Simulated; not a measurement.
**BaHfO3, response to strain**

Take BaHfO$_{3}$ in the cubic perovskite structure (space group Pm-3m, No. 221; a = 4.1575 Å) as the base. Axes: x, y, z lie along the cube axes.

Strains are applied to the cell and any free atomic positions relax.

Level of theory: Kohn–Sham DFT with the PBEsol functional, run with PAW and 420 eV plane waves, no spin-orbit coupling.

Computed cases, in order: uniaxial strain ε_zz = −3.00 %; uniaxial strain ε_zz = −2.40 %; uniaxial strain ε_zz = −1.80 %; uniaxial strain ε_zz = −1.20 %; uniaxial strain ε_zz = −0.60 %; the unstrained base.

Question: Between which two neighbouring cases does the gap turn between direct and indirect?

Answer: Between uniaxial strain ε_zz = −3.00 % (3.48 eV, direct at Γ) and uniaxial strain ε_zz = −2.40 % (3.52 eV, indirect, A → Γ). The whole series: uniaxial strain ε_zz = −3.00 %: 3.48 eV, direct at Γ; uniaxial strain ε_zz = −2.40 %: 3.52 eV, indirect, A → Γ; uniaxial strain ε_zz = −1.80 %: 3.53 eV, indirect, A → Γ; uniaxial strain ε_zz = −1.20 %: 3.55 eV, indirect, A → Γ; uniaxial strain ε_zz = −0.60 %: 3.57 eV, indirect, A → Γ; the unstrained base: 3.58 eV, indirect, R → Γ.

Spin-orbit coupling, missing from the scalar runs, can matter with Hf. No phonon test of stability was made. Labels are those of the standard path for the cell's own space group.
